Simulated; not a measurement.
(Ba,Sr)GeO3: BaSr3Ge4O12

A 20-atom cell of (Ba,Sr)GeO3 started in the perovskite structure, site fractions Ba 0.250, Sr 0.750, short-range order -0.33 among the nearest mixed sites of the first mixed sublattice (0 is random, a negative value favours unlike neighbours), space group P1 at the end.

All values below come from PBE (plane waves to 420 eV, PAW). Scalar-relativistic, without spin–orbit coupling; PBE gaps are too small against experiment. Its k-point mesh 4×4×3, Fermi–Dirac width 0.01 eV.

```
Property                                                                                          Value
---------------------------------------------------------  --------------------------------------------
volume per atom                                                                                11.73 Å³
O–Sr bonds (within 1.22 times the sum of covalent radii)   2.738 Å on average, from 2.633 to 2.866 (36)
Ge–Sr bonds (within 1.22 times the sum of covalent radii)  3.361 Å on average, from 3.345 to 3.380 (24)
Ge–O bonds (within 1.22 times the sum of covalent radii)   1.945 Å on average, from 1.920 to 1.961 (24)
Ba–O bonds (within 1.22 times the sum of covalent radii)   2.778 Å on average, from 2.696 to 2.880 (12)
PBE gap over the mesh and listed points off it                                                  0.23 eV
```

```
CELL_PARAMETERS angstrom
      3.87986     3.89824     0.00187
     -3.88250     3.90088     0.00114
      0.00073     0.00302     7.74804
ATOMIC_POSITIONS crystal
  Ba 0.00169 0.99712 0.00064
  Sr 0.00143 0.99682 0.50068
  Sr 0.50130 0.49583 0.00088
  Sr 0.49978 0.49469 0.50068
  Ge 0.50110 0.99634 0.25337
  Ge 0.50115 0.99630 0.74799
  Ge 0.00118 0.49635 0.25340
  Ge 0.00114 0.49633 0.74804
  O  0.50858 0.97682 0.00072
  O  0.48750 0.01518 0.50064
  O  0.98788 0.50761 0.00065
  O  0.01389 0.47617 0.50069
  O  0.25515 0.74263 0.25878
  O  0.25003 0.74785 0.74172
  O  0.74642 0.25138 0.25290
  O  0.75145 0.24613 0.74762
  O  0.25498 0.25030 0.24133
  O  0.25996 0.25530 0.76067
  O  0.75204 0.74731 0.27051
  O  0.74712 0.74235 0.73169
```
